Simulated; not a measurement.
The parent structure is LaCuSeO (space group P4/nmm, No. 129; a = 4.016 Å, c = 8.637 Å). Axes: x, y, z lie along a, b, c of the conventional cell.

Perturbation: uniaxial strain ε_zz = +1.46 %, all other strain components held at zero, atoms relaxed at fixed cell.

Levels (PAW): PBEsol (420 eV, without spin-orbit coupling); r2SCAN (500 eV, spin-orbit coupling left out).

The geometry is relaxed with PBEsol.

| Item | Result |
|---|---|
| PBEsol lowest conduction level above the VBM at special points | Γ 1.44 eV; Z 1.49 eV; X 2.04 eV; R 2.07 eV |
| PBEsol gap character | direct at Γ |
| PBEsol pressure | -1.03 GPa |

Problem. Predict the lowest conduction level above the VBM at special points, gap character and pressure from r2SCAN.

Solution. The lowest conduction level above the VBM at special points becomes Γ 1.83 eV; Z 1.90 eV; X 2.47 eV; R 2.53 eV (PBEsol: Γ 1.44 eV; Z 1.49 eV; X 2.04 eV; R 2.07 eV); the gap character is still direct at Γ; the pressure grows by 3.66 GPa, from -1.03 GPa to 2.63 GPa.

Single points use the geometry relaxed with PBEsol. Their cutoffs differ, which shifts pressures a little. No phonon test of stability was made. No Hubbard U is applied. All final runs are without spin polarisation.
